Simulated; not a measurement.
Consider this model of amorphous gallium oxide (Ga28O42).

```yaml
crystal:
  lattice:
    - [9.67007, 0.00000, 0.00000]
    - [0.00000, 9.67007, 0.00000]
    - [0.00000, 0.00000, 9.67007]
  atoms:
    - { symbol: Ga, position: [0.22067, 0.74787, 0.04564] }
    - { symbol: Ga, position: [0.21944, 0.43837, 0.02193] }
    - { symbol: Ga, position: [0.26539, 0.59720, 0.43358] }
    - { symbol: Ga, position: [0.74584, 0.45796, 0.76249] }
    - { symbol: Ga, position: [0.93688, 0.41507, 0.49865] }
    - { symbol: Ga, position: [0.65592, 0.90314, 0.16428] }
    - { symbol: Ga, position: [0.99652, 0.29636, 0.16366] }
    - { symbol: Ga, position: [0.06742, 0.12440, 0.41906] }
    - { symbol: Ga, position: [0.61133, 0.25622, 0.15372] }
    - { symbol: Ga, position: [0.47893, 0.29064, 0.82804] }
    - { symbol: Ga, position: [0.76277, 0.55629, 0.06853] }
    - { symbol: Ga, position: [0.66688, 0.58968, 0.46452] }
    - { symbol: Ga, position: [0.97551, 0.63744, 0.28929] }
    - { symbol: Ga, position: [0.32745, 0.27220, 0.27195] }
    - { symbol: Ga, position: [0.50395, 0.61321, 0.18259] }
    - { symbol: Ga, position: [0.80745, 0.88358, 0.46741] }
    - { symbol: Ga, position: [0.72702, 0.74944, 0.77506] }
    - { symbol: Ga, position: [0.00531, 0.94428, 0.19590] }
    - { symbol: Ga, position: [0.27064, 0.83017, 0.60678] }
    - { symbol: Ga, position: [0.55240, 0.01002, 0.70909] }
    - { symbol: Ga, position: [0.99166, 0.97011, 0.71346] }
    - { symbol: Ga, position: [0.24523, 0.53540, 0.76665] }
    - { symbol: Ga, position: [0.03061, 0.26172, 0.77636] }
    - { symbol: Ga, position: [0.62162, 0.24546, 0.50001] }
    - { symbol: Ga, position: [0.40321, 0.03393, 0.03008] }
    - { symbol: Ga, position: [0.80247, 0.09575, 0.98929] }
    - { symbol: Ga, position: [0.30423, 0.30349, 0.55320] }
    - { symbol: Ga, position: [0.45931, 0.86507, 0.38234] }
    - { symbol: O, position: [0.43220, 0.10416, 0.83576] }
    - { symbol: O, position: [0.36606, 0.43409, 0.88711] }
    - { symbol: O, position: [0.40258, 0.22285, 0.09885] }
    - { symbol: O, position: [0.66261, 0.32337, 0.86297] }
    - { symbol: O, position: [0.47867, 0.30101, 0.62911] }
    - { symbol: O, position: [0.15660, 0.60568, 0.92232] }
    - { symbol: O, position: [0.81257, 0.24339, 0.11312] }
    - { symbol: O, position: [0.43725, 0.92311, 0.57370] }
    - { symbol: O, position: [0.81854, 0.69401, 0.39547] }
    - { symbol: O, position: [0.90969, 0.39270, 0.68767] }
    - { symbol: O, position: [0.26116, 0.16420, 0.42544] }
    - { symbol: O, position: [0.34603, 0.42770, 0.40700] }
    - { symbol: O, position: [0.84234, 0.93392, 0.09533] }
    - { symbol: O, position: [0.91565, 0.50312, 0.16758] }
    - { symbol: O, position: [0.17786, 0.37314, 0.67743] }
    - { symbol: O, position: [0.65364, 0.71385, 0.11223] }
    - { symbol: O, position: [0.97038, 0.95305, 0.39451] }
    - { symbol: O, position: [0.05305, 0.12882, 0.62030] }
    - { symbol: O, position: [0.31362, 0.63653, 0.62567] }
    - { symbol: O, position: [0.25197, 0.92341, 0.99391] }
    - { symbol: O, position: [0.60806, 0.45339, 0.13493] }
    - { symbol: O, position: [0.51225, 0.65958, 0.37543] }
    - { symbol: O, position: [0.53654, 0.22860, 0.33036] }
    - { symbol: O, position: [0.79969, 0.60307, 0.88531] }
    - { symbol: O, position: [0.32319, 0.60949, 0.13696] }
    - { symbol: O, position: [0.66126, 0.60503, 0.65780] }
    - { symbol: O, position: [0.06513, 0.55909, 0.44102] }
    - { symbol: O, position: [0.68587, 0.09685, 0.59887] }
    - { symbol: O, position: [0.84704, 0.85042, 0.65422] }
    - { symbol: O, position: [0.61387, 0.88162, 0.83661] }
    - { symbol: O, position: [0.17603, 0.37812, 0.19720] }
    - { symbol: O, position: [0.73398, 0.40973, 0.46904] }
    - { symbol: O, position: [0.96538, 0.28005, 0.37299] }
    - { symbol: O, position: [0.13466, 0.85166, 0.72731] }
    - { symbol: O, position: [0.08617, 0.11283, 0.20490] }
    - { symbol: O, position: [0.45506, 0.90383, 0.19020] }
    - { symbol: O, position: [0.61709, 0.07328, 0.05478] }
    - { symbol: O, position: [0.92417, 0.09585, 0.84633] }
    - { symbol: O, position: [0.65497, 0.92509, 0.36216] }
    - { symbol: O, position: [0.07217, 0.31860, 0.95634] }
    - { symbol: O, position: [0.06869, 0.76433, 0.17738] }
    - { symbol: O, position: [0.26747, 0.79168, 0.40993] }
```

Methods: PBE, scalar-relativistic without spin-orbit coupling; r2SCAN, scalar-relativistic without spin-orbit coupling; HSE06, scalar-relativistic without spin-orbit coupling. Neutral PBE cell, which sets geometry, pressure and energy: sampling: a 2×2×2 Γ-centred mesh; Fermi-Dirac width 0.02 eV; no spin polarisation. Exact exchange is cut at the faces of this 10 Å cell, which leaves hybrid gaps a finite-size error.

It comes from a melt-quench run on a machine-learned potential (CHGNet), relaxed afterwards by DFT. O atoms were pushed apart during the dynamics, to hinder bonds among them. The hot cell started wider than the set density and was brought back towards it in steps. It is the lowest in DFT energy of 2 quenches. It is a model cell: composition and starting density were chosen by hand, and all elements were melted together. No dispersion term was used. The simulated quench is rapid and tends to freeze in more defects than a deposited or slowly cooled glass has. One small periodic cell is one sample of the glass; other quenches scatter about these values. The volume was held where the preparation left it.

Problem. Give the pressure, the energy against reference phases and the spacing of the highest filled and lowest empty levels.

Solution. 
```json
{
 "Pressure on a 2×2×2 Γ-centred mesh": "9.6 kbar",
 "Largest force and stress component on that mesh (the relaxation ran on the zone centre alone)": "0.03 eV/Å and 1.7 GPa",
 "Energy relative to beta Ga2O3 (lowest mix at this level among the phases computed, not always the ambient ones)": "0.147 eV/atom",
 "Level gap on a 2×2×2 Γ-centred mesh (PBE)": "1.48 eV",
 "Level gap at the zone centre (PBE)": "1.50 eV",
 "Level gap at the zone centre (r2SCAN)": "1.96 eV",
 "Level gap at the zone centre (HSE06)": "3.09 eV",
 "Distance between the nearest levels spread over more than a fifth of the atoms or a third of the atoms of their main element (six at least) (PBE, zone centre)": "2.04 eV"
}
```

Problem. At PBE and the zone centre, how localised are the states just below and above the Fermi level (participation number: the atoms over which a state spreads)?

Solution. The highest filled state is spread over 3.4 atoms' worth, largest on O48, with weights by element (charge in smoothed Voronoi cells) O 0.94, Ga 0.06. The lowest empty state is spread over 67.4 atoms' worth, largest on Ga5, with weights by element (charge in smoothed Voronoi cells) O 0.55, Ga 0.45.

At PBE the levels at the filled edge of the gap are localised (band-tail or defect states), and the nearest spread-out levels lie 2.0 eV apart at the zone centre.

Cut-offs for bonds: Ga-Ga 2.68 Å, Ga-O 2.32 Å, O-O 1.58 Å. Two cations that share two anions don't count as bonded, nor two that share one unless they lie closer than Ga-Ga 2.61 Å.
